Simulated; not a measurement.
Results of HSE06 (PAW) for Sn3O4 (model structure, within 0.1 Å of Pbam, No. 55, 14 atoms in the cell).

Numerical settings: plane-wave cutoff 460 eV, 8×4×4 k mesh (along the axes of the cell as run), Fermi–Dirac smearing 0.05 eV, scalar-relativistic PAW data made under PBE.

Cell (relaxed with PBEsol):

```cif
data_O8Sn6
_chemical_formula_sum 'Sn6 O8'
_space_group_name_H-M_alt 'Pbam'
_space_group_IT_number 55
_space_group_name_Hall '-P 2 2ab'
_cell_length_a 7.94311
_cell_length_b 8.96209
_cell_length_c 3.23744
_cell_angle_alpha 90.000
_cell_angle_beta 90.000
_cell_angle_gamma 90.000
loop_
_atom_site_label
_atom_site_type_symbol
_atom_site_symmetry_multiplicity
_atom_site_Wyckoff_symbol
_atom_site_fract_x
_atom_site_fract_y
_atom_site_fract_z
_atom_site_occupancy
Sn1 Sn 4 h 0.14990 0.16107 0.50000 1
Sn2 Sn 2 c 0.00000 0.50000 0.00000 1
O1 O 4 g 0.32965 0.17359 0.00000 1
O2 O 4 h 0.13286 0.40482 0.50000 1
```

Task: What does this level give for the band gap, smallest direct gap on the k points sampled and Γ–Γ gap?

Result: 
band gap: 1.49 eV (on the SCF k mesh)
smallest direct gap on the k points sampled: 1.51 eV
Γ–Γ gap: 2.84 eV

Note: PBE has no gap here, and a hybrid on a coarse mesh can open a false one; cell and atoms aren't relaxed at this level (largest force component 0.28 eV/Å, pressure -0.9 GPa).

Spin–orbit coupling is not included.

Computed values are for the static lattice.

The result took around 26 core-minutes (rough).

A model structure was made by putting elements into a prototype or built by hand; it is no filed structure, need not be a known phase, and can be a saddle point held by its symmetry.
